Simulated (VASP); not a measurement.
# CsBr: energy against strain

CsBr (CsCl type, Pm-3m, 38.333 Å³/atom and stress up to 0.01 GPa in the relaxed cell, cube axes along x, y and z) under an equal strain ε along x and y, with z held. PBEsol in VASP (plane waves, PAW), 480 eV, 8×8×8 Γ-centred mesh, Gaussian smearing 0.05 eV; ions are relaxed, or left where forces stay under 0.02 eV/Å, within the symmetry of each cell.

Here s stands for strain and y for E less E0.

```
strain (%)  E less E0 (meV/atom)
----------  --------------------
-3.00                          ?
-1.50                       2.25
-1.00                       1.00
-0.50                       0.26
0.00                        0.00
0.50                        0.21
1.00                        0.88
1.50                        1.97
```

Taking a parabola for y over the 7 complete rows: Least squares gives y = 0.001 - 0.0807·s + 0.9376·s². Residuals (row less fit): 0.018, -0.019, -0.016, -0.001, 0.015, 0.022, -0.020; standard error 0.023 (degrees of freedom: 4). Twice the quadratic coefficient over the volume, 2 × 0.9376 meV × 10⁴ × 0.1602 / 38.333 Å³, is the elastic constants 2(C11 + C12) = 78.4 ± 0.8 GPa (± standard error of the fit, which holds the terms cut off).

### Question
Predict the withheld y at s = -3.00 from the fit, and compare with the calculation.

### Answer
y = 0.001 - 0.0807 × (-3.0) + 0.9376 × (-3.0)² = 8.682 meV/atom. The calculation gives 9.26 meV/atom, 0.578 meV/atom above the prediction (6.2 % of the range of y in the table). The row lies outside the fitted rows, so this is an extrapolation. From the scatter of the fitted rows alone, a prediction at this place has a standard error of 0.087 meV/atom, so the miss is 6.6 times that.

A polynomial of degree 3 through the 12 other runs of the series gives 9.23 there, so most of the miss is curvature that the fit leaves out. Rows are the converged runs of the series near zero and its far end, less any whose ions stayed unrelaxed beside relaxed ones; series whose fitted rows scatter by over a few per cent of the range, as at a crossing or softening among them, aren't shown in this form. Most that stay on the fit to the last digits aren't either.
